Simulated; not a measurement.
Given:

```xyz
2
Lattice="0.0575 2.7641 2.7641 2.7641 0.0575 2.7641 2.7641 2.7641 0.0575" Properties=species:S:1:pos:R:3 pbc="T T T"
Ga     0.0073     0.0073     0.0073
P      1.3891     1.3891     1.3891
```

Calculation: PBE with spin-orbit coupling, rigid bands (plane waves, PAW). Condition of this run: uniaxial stress along [111] of -4.2 GPa (compression positive) (the target of the relaxation). Geometry: cell and atoms relaxed with PBEsol, then loaded as said.

Task: Predict the electron conductivity mass (n e² τ/σ) at 300 K, with σ averaged over directions (a third of its trace).

Result: 0.28 mₑ.

Task: What conductivity effective mass do dilute holes have at 300 K, with σ averaged in the same way?

Result: 0.43 mₑ.

Task: And the band gap?

Result: 1.43 eV at this level; semilocal functionals usually fall short of the measured gap.

Under this stress both masses depend on direction: electrons are lighter along [111] than across it, holes heavier. Rigid bands, one relaxation time for all states, no polarons. Geometry: cell and atoms relaxed with PBEsol.
